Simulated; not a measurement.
rock-salt MgO: the defect Sn on the Mg site (Sn_Mg)

Computed with PBE, PAW (plane waves to 420 eV). The supercell holds 64 host sites (2×2×2 repeats of a cell of 8 atoms), with a 2×2×2 shifted k-point sampling for the final energies. Site at the start: the Mg site. Finite-size correction: monopole term and site-potential alignment. Dielectric constants: PBE linear response of the host. Host gap at this level: 4.46 eV. Finite-size and sampling errors can reach tenths of an eV here. Levels are measured in PBE's own, too narrow, gap. Spin–orbit coupling is left out. Each state is the lowest found from its start.

Formation energies E_f are given with the Fermi level at the valence-band maximum. Chemical conditions: Mg-rich (Δμ(Mg) = 0.00 eV, Δμ(Sn) = -0.62 eV, bounded by Mg2Sn (Fm-3m); only phases computed here count, gases as isolated molecules at 0 K); O-rich (Δμ(Mg) = -5.37 eV, Δμ(Sn) = -4.88 eV, bounded by SnO2 (Pnnm, relaxed to almost exactly the rutile structure); only phases computed here count, gases as isolated molecules at 0 K). Reference phases: Mg: hcp Mg, Sn: beta tin.

Charges with a result: +2, +1, 0, −1. Others weren't obtained, and one of them could lie lower, also by skipping a charge.

```json
[
 {"charge": "+2", "moment (μB)": "not spin-polarised", "point group": "Oh", "largest move off a lattice site (Å)": "0.08", "image correction with alignment (eV)": "1.44", "E_f, Mg-rich (eV)": "0.87", "E_f, O-rich (eV)": "-0.23"},
 {"charge": "+1†", "moment (μB)": "1.0", "point group": "–", "largest move off a lattice site (Å)": "0.08", "image correction with alignment (eV)": "0.55", "E_f, Mg-rich (eV)": "–", "E_f, O-rich (eV)": "–"},
 {"charge": "0†", "moment (μB)": "not spin-polarised", "point group": "–", "largest move off a lattice site (Å)": "0.17", "image correction with alignment (eV)": "0.00", "E_f, Mg-rich (eV)": "6.92", "E_f, O-rich (eV)": "5.81"},
 {"charge": "−1*", "moment (μB)": "fractional", "point group": "–", "largest move off a lattice site (Å)": "0.19", "image correction with alignment (eV)": "–", "E_f, Mg-rich (eV)": "–", "E_f, O-rich (eV)": "–"}
]
```

* At this level the carrier isn't localised at the defect: at charge −1 electrons occupy the conduction band. Such a state is shallow or no state of the defect, and this cell gives it no level.

† Not settled in this cell, so no level is given: charge +1: carriers not clearly localised; charge 0: carriers not clearly localised.

Point groups are those of the whole cell at tolerances of 0.03 and 0.1 Å ("near" where only the looser one holds); none is given for unsettled states.

Flagged in the runs: a doubtful potential alignment.

All states together cost roughly 40 core-minutes.
